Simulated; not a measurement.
The (111) surface of LaB6 in its 1x1 cell (cut with top plane 3 B, bottom plane 3 B), outermost plane spacing 0.48 Å in the ideal cut

Method: PBE (plane waves to 420 eV, PAW).

Model: 35-atom slab, B30La5, 10.6 Å thick at the start, 8x8x1 mesh, Fermi-Dirac 0.1 eV, dipole correction, all atoms relaxed; start symmetry kept, larger cells not searched; no spin, no spin-orbit, no U.

```
Property                                              Value
-----------------------------------  ----------------------
surface energy (mean of both faces)               1.56 J/m²
surface energy before relaxation                  1.88 J/m²
work function of the top face                       3.92 eV
energy released by relaxation                       1.19 eV
cost                                 roughly 5 core-minutes
```
